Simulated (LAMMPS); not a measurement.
LAMMPS 22 Jul 2025, classical MD, BKS: SiO2, 12288 atoms.

- task = MD, nve
- potential = BKS
- copies of the repeat unit = 8×8×8
- shape (slab and sphere leave vacuum in the box) = bulk
- steps = 200
- timestep = 1 fs
- neighbor skin = 2 Å
- neigh_modify = every 1 delay 0 check yes
- thermo = 50
- pair cutoff = 10 Å
- newton = on (default)
- atom_modify sort (bins of 2 Å where set) = 1000 (default)
- comm_style = brick (default)
- box = 58.4 × 58.4 × 58.4 Å
- start = generated ideal β-cristobalite lattice, warmed in an untimed run

All runs start from one configuration, warmed at this fixed volume for 1000 steps under a thermostat at 1200 K. The reference run has a mean temperature of 1200 K and a mean pressure of -1.0 GPa.

Yardstick: the run with kspace_style = pppm, kspace_accuracy = 1e-08, kspace_modify order 7, which is not proven converged either. One run each, on a shared machine, so no times are given.

Settings tried, all else as in the reference:
- kspace_style = msm, kspace_accuracy = 0.0001, kspace_modify not set
- kspace_style = ewald, kspace_accuracy = 0.0001, kspace_modify not set
- kspace_style = pppm/stagger, kspace_accuracy = 0.0001, kspace_modify order 5 diff ik (default)

Q: Which of these stay within 0.10 meV/atom in energy, 1.0 meV/Å in forces on 48 atoms (largest component) of the reference run?

A: Within it: kspace_style = msm, kspace_accuracy = 0.0001, kspace_modify not set. Outside: kspace_style = pppm/stagger, kspace_accuracy = 0.0001, kspace_modify order 5 diff ik (default); kspace_style = ewald, kspace_accuracy = 0.0001, kspace_modify not set.

```
setting                                                                                         k-space grid  energy against the reference  difference in forces on 48 atoms (largest component)
----------------------------------------------------------------------------------------------  ------------  ----------------------------  ----------------------------------------------------
the reference                                                                                    144×144×144                             —                                                     —
kspace_style = msm, kspace_accuracy = 0.0001, kspace_modify not set                                 32×32×32               +0.071 meV/atom                                            0.51 meV/Å
kspace_style = pppm/stagger, kspace_accuracy = 0.0001, kspace_modify order 5 diff ik (default)      32×32×32                +0.26 meV/atom                                             1.3 meV/Å
kspace_style = ewald, kspace_accuracy = 0.0001, kspace_modify not set                                      —                +0.39 meV/atom                                             2.0 meV/Å
```

Total energies are compared; such shifts often cancel in part in energy differences. MSM sets its own Coulomb cutoff to reach the accuracy. Energies and forces are those of the first step; by LAMMPS's own estimate the reference reaches a relative force accuracy of 4e-07. The tolerance is a choice made for this comparison.
